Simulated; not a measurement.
InN (wurtzite), pyramidal II {11-22} plane, cut in the gap of 0.37 Å between InIn and NN layers, slip along 1/3<11-23>. One fault in a tilted periodic cell of 20 layers (15.224 Å high, held); atoms relax along the normal alone, which with the held height raises the peaks somewhat. Slip vector 6.805 Å long. k-points: Γ-centred 4×4×2 mesh; occupations: Fermi-Dirac, 0.050 eV; spin polarisation not allowed. No spin-orbit coupling.

**Question.** What shape of the fault-energy line (peak, inner minima, steepest slope) does the program with PBE give?

**Answer.** 
- highest fault energy on the line: 2170 mJ/m² at 0.72 of the slip
- first maximum (unstable fault energy): 2060 mJ/m² at 0.28
- inner minima (faults that can rest on this line): 1370 mJ/m² at 0.56
- steepest rise (ideal shear stress of rigid slip, from neighbouring points): 17 GPa
- pressure of the held cell at the peak: -1.13 GPa
(fraction of slip, γ (mJ/m²)): (0.000, 0); (0.056, 186); (0.111, 682); (0.167, 1312); (0.222, 1829); (0.278, 2058); (0.333, 2011); (0.389, 1806); (0.444, 1566); (0.500, 1390); (0.556, 1371); (0.611, 1571); (0.667, 1936); (0.722, 2174); (0.778, 1968); (0.833, 1373); (0.889, 695); (0.944, 187)
